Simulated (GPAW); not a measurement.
## A short convergence ladder for ScAg2 (I4/mmm, 3 atoms in the cell)

```
CELL_PARAMETERS angstrom
     -1.77444     1.77444     4.47660
      1.77444    -1.77444     4.47660
      1.77444     1.77444    -4.47660
ATOMIC_POSITIONS crystal
  Sc 0.00000 0.00000 0.00000
  Ag 0.66664 0.66664 0.00000
  Ag 0.33336 0.33336 0.00000
```

Base method: LDA (Perdew-Wang 92), GPAW PAW datasets LDA (gpaw-data 1.0.1) (plane waves; GPAW).

Base settings: mode = pw; ecut = 850 eV; xc = LDA; kpts = 6 6 6; mesh shift (steps) = 0 0 0; occupations.name = fermi-dirac; occupations.width = 0.1 eV; nbands = -9; convergence.forces = 0.001 eV/Å; symmetry.symmorphic = false.

Core times come from one kind of shared machine, to one figure; runs under 30 s give none.

**The force threshold of a relaxation**

On ScAg2 (I4mm, 3 atoms in the cell): one atom moved by 0.15 angstrom.

In this ladder: convergence.density = 1e-05 e/electron; optimizer = BFGS.

The mesh stays at the base's, so the ladder's end is converged at best in this setting alone.

Only quantities that move along the ladder and can be compared are tabulated.

```tsv
fmax	largest force left (eV/Å)	relaxation steps	core time / last (rough)
0.2 eV/Å	0.0265	2	0.5
0.1 eV/Å	0.0265	2	0.6
0.05 eV/Å	0.0265	2	0.5
0.03 eV/Å	0.0265	2	0.6
0.02 eV/Å	0.0098	3	0.8
0.01 eV/Å	0.0098	3	1
0.005 eV/Å	0.0033	5	0.8
0.001 eV/Å	0.0002	6	1
```

Coarsest fmax that holds the largest force left within 0.02 eV/Å of the last step, with all finer ones: 0.02 eV/Å; the step before is off by 0.026 eV/Å.

On the base run: the starting cell comes from a database of computed structures (which also holds hypothetical and non-ambient phases and stackings), without a prior relaxation at this level. Its lattice was rescaled by up to half a per cent. In the base run, with a pressure of about -8 GPa the cell is away from its equilibrium volume at this level.
